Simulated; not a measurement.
A 16-atom cell of (Cu,Ag)I started in the zinc blende structure, site fractions Cu 0.500, Ag 0.500, short-range order -0.33 among the nearest mixed sites of the first mixed sublattice (0 is random, a negative value favours unlike neighbours), space group P-4m2 at the end, an ordered arrangement that its symmetry holds. The mixed sublattice has 8 sites.

The mixing enthalpy is taken against the end members in the zinc blende type (which need not be the stable form of AgI), relaxed in the same cell and mesh.

Computed with PBE (plane waves to 420 eV, PAW). Spin–orbit coupling is left out; PBE gaps are too small against experiment; with elements this heavy it can move edges by tenths of an eV. Its k-point mesh 4×4×4, Fermi–Dirac width 0.01 eV.

| cell | energy at zero smearing (eV) | PBE gap (eV) |
|---|---|---|
| CuI | -113106.930 | 1.100 |
| AgI | -120832.056 | 1.343 |
| AgCuI2 | -116969.342 | 1.015 |

**Question.** Work out the mixing enthalpy per mixed site and the interaction parameter Ω of a regular solution, and the gap bowing b.

**Answer.** With x = 4/8 of the second end member, ΔH = [-116969.342 − 4/8 × (-113106.930) − 4/8 × (-120832.056)] / 8 = 18.9 meV against the separate end members. Ω = ΔH / x(1 − x) = 76 meV. b = [4/8 × 1.100 + 4/8 × 1.343 − 1.015] / x(1 − x) = 0.83 eV, from this one cell.
